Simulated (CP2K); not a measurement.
```xyz
4
Lattice="4.9335 0.0000 0.0000 0.0000 4.9335 0.0000 0.0000 0.0000 4.9335" Properties=species:S:1:pos:R:3 pbc="T T T"
La     0.0000     0.0000     0.0500
Pb     0.0000     2.4667     2.4667
Pb     2.4667     0.0000     2.4667
Pb     2.4667     2.4667     0.0000
```

Computed with LDA (Pade form), GPW, DZVP-MOLOPT-SR-GTH basis, GTH-PADE potentials (GTH_POTENTIALS) in CP2K 2026.2.

The set-up and first iterations of a CP2K log for LaPb3 (P4mm, 4 atoms in the cell):

```
 GLOBAL| Method name                                                        CP2K
 GLOBAL| Project name                                                        run
 GLOBAL| Run type                                                   ENERGY_FORCE

 CELL| Volume [angstrom^3]:                                           120.076714
 CELL| Vector a [angstrom]:       4.933     0.000     0.000   |a| =     4.933475
 CELL| Vector b [angstrom]:       0.000     4.933     0.000   |b| =     4.933475
 CELL| Vector c [angstrom]:       0.000     0.000     4.933   |c| =     4.933475
 CELL| Angle (b,c), alpha [degree]:                                    90.000000
 CELL| Angle (a,c), beta  [degree]:                                    90.000000
 CELL| Angle (a,b), gamma [degree]:                                    90.000000
 CELL| Numerically orthorhombic:                                             YES
   [... lines left out ...]
 BRILLOUIN| K-point symmetry accuracy                               0.100000E-05
 BRILLOUIN| K-Point point group symmetrization                               OFF
 BRILLOUIN| Wavefunction type                                            COMPLEX
 BRILLOUIN| List of Kpoints [2 Pi/Bohr]                                       63
 BRILLOUIN| Number           Weight            X              Y              Z
 BRILLOUIN|     1           0.01600       -0.40000       -0.40000       -0.40000
 BRILLOUIN|     2           0.01600       -0.40000       -0.40000       -0.20000
 BRILLOUIN|     3           0.01600       -0.40000       -0.40000        0.00000
   [... 60 lines left out ...]
 *******************************************************************************

 Extrapolation method: initial_guess

 Re-scaling the density matrix to get the right number of electrons
                  # Electrons              Trace(P)               Scaling factor
                           23                23.000                        1.000

 Number of electrons:                                                         23
 Number of occupied orbitals:                                                 12
 Number of molecular orbitals:                                                17

 Number of orbital functions:                                                 65
 Number of independent orbital functions:                                     65
 SCF WAVEFUNCTION OPTIMIZATION

  Step     Update method      Time    Convergence         Total energy    Change
     1 NoMix/Diag. 0.20E+00      -     1.11975559       -43.2171143567 -4.32E+01
     2 Broy./Diag. 0.20E+00      -     0.01194634       -42.8338848001  3.83E-01
     3 Broy./Diag. 0.20E+00      -     0.05573954       -42.7911853591  4.27E-02
     4 Broy./Diag. 0.20E+00      -     0.00765574       -42.8496810897 -5.85E-02
     5 Broy./Diag. 0.20E+00      -     0.00549867       -42.8159134283  3.38E-02
     6 Broy./Diag. 0.20E+00      -     0.00054194       -42.7962371539  1.97E-02
```

**Question.** Will this run converge, and how will it end?

**Answer.** The run ended unconverged after 100 iterations. It gives no final result for the task that was set. The log goes on:

```
   [... 90 lines left out ...]
    97 Broy./Diag. 0.20E+00      -     0.00038985       -42.8006035476  8.50E-08
    98 Broy./Diag. 0.20E+00      -     0.00039190       -42.8006036111 -6.35E-08
    99 Broy./Diag. 0.20E+00      -     0.00039419       -42.8006035624  4.87E-08
   100 Broy./Diag. 0.20E+00      -     0.00039651       -42.8006035931 -3.07E-08
  Leaving inner SCF loop after reaching   100 steps.

  Overlap energy of the core charge distribution:               0.00000000000134
  Self energy of the core charge distribution:                -85.72889434217846
  Core Hamiltonian energy:                                     16.82320914698435
  Hartree energy:                                              33.54351405848114
  Exchange-correlation energy:                                 -7.36709647875223
  Electronic entropic energy:                                  -0.07133597751728
  Fermi energy:                                                 0.21987151616042

  Total energy:                                               -42.80060359308708
  Total energy (extrapolated to T->0):                        -42.76493560432844

 *******************************************************************************
 *   ___                                                                       *
   [... lines left out ...]
 * /| |                                                                        *
 * / \                                                            qs_scf.F:702 *
 *******************************************************************************

 ===== Routine Calling Stack =====

            4 scf_env_do_scf
            3 qs_energies
            2 qs_forces
            1 CP2K
Abort(1) on node 0 (rank 0 in comm 0): application called MPI_Abort(MPI_COMM_WORLD, 1) - process 0
```

The starting cell comes from a database of computed structures (which also holds hypothetical and non-ambient phases and stackings), without a prior relaxation at this level. Its lattice was rescaled by up to half a per cent. One atom was moved a little off its site on purpose. Values carry the incompleteness of an atom-centred basis.

The run was DFT LDA (Pade form), GPW, DZVP-MOLOPT-SR-GTH basis, GTH-PADE potentials (GTH_POTENTIALS). Main settings of its input:

| setting | value |
|---|---|
| CUTOFF | 500 Ry |
| REL_CUTOFF | 50 Ry |
| SMEAR/METHOD | FERMI_DIRAC |
| ELECTRONIC_TEMPERATURE | 5802.26 K |
| KPOINTS/SCHEME | MONKHORST-PACK 5 5 5 |
| XC_FUNCTIONAL | PADE |
| La/BASIS_SET | DZVP-MOLOPT-SR-GTH |
| La/POTENTIAL | GTH-PADE-q11 |
| Pb/BASIS_SET | DZVP-MOLOPT-SR-GTH |
| Pb/POTENTIAL | GTH-PADE-q4 |
| METHOD | GPW |
| EPS_DEFAULT | 1e-10 |
